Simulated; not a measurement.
## A computed series for CuAu: response to strain

The parent structure is CuAu (space group P4/mmm, No. 123; a = 2.8129 Å, c = 3.5930 Å; relaxed with 0.1 eV smearing).

Strains are applied to the cell and any free atomic positions relax.

The values are results of PBEsol (PAW; 420 eV plane waves; no SOC), not measurements.

Candidates:
(a) isotropic strain +3.00 %
(b) isotropic strain −0.50 %
(c) isotropic strain +2.50 %

Notes on the quantities. energy relative to the base: free energy F.

**Question.** Order them by energy relative to the base, lowest first.

**Answer.** (b) isotropic strain −0.50 % (+1.7 meV/atom), (c) isotropic strain +2.50 % (+38 meV/atom), (a) isotropic strain +3.00 % (+54 meV/atom)

Whether these cells are dynamically stable was not tested. All final runs are without spin polarisation.
